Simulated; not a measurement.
Consider BaTiO$_{3}$ (space group R3m, No. 160; a = 5.635 Å, c = 6.926 Å (hexagonal axes)).

It is then changed as follows: cell and atoms relaxed at a pressure of 10 GPa.

Levels (PAW, earlier PAW set): PBEsol (420 eV, no spin-orbit coupling); HSE06 (420 eV, scalar-relativistic without spin-orbit coupling); PBEsol+SOC (420 eV, noncollinear with spin-orbit coupling).

One geometry, relaxed with PBEsol, under each level:

The valence-band top lists the three highest levels at Γ (Kramers pairs under SOC), from the VBM.

```csv
level,band gap,lowest conduction level above the VBM at special points,valence-band top at Γ,pressure
PBEsol,1.92 eV,Γ 1.92 eV; L 2.08 eV; S₂ 3.96 eV,–,10.00 GPa
HSE06,___,___,–,–
PBEsol+SOC,1.86 eV,Γ 1.86 eV; L 2.03 eV; S₂ 3.90 eV; S₀ 3.90 eV,"0.00, 0.00, -0.16 eV",10.00 GPa
```

Q: Give the withheld HSE06 results.

A: 
- HSE06, band gap: 3.40 eV
- HSE06, lowest conduction level above the VBM at special points: Γ 3.40 eV; L 3.58 eV; S₂ 5.60 eV

Single points use the geometry relaxed with PBEsol. The hybrid gap comes from the SCF mesh plus the semilocal run's edge points and a few special points and is an upper bound. The spin-orbit shifts are approximate. Load acts through the strain it causes; cell and atoms are relaxed under it. Whether these cells are dynamically stable was not tested. No other phases were tried under pressure. The runs without spin-orbit coupling are not spin-polarised. This is not the structure that BaTiO3 has at room temperature and ambient pressure.
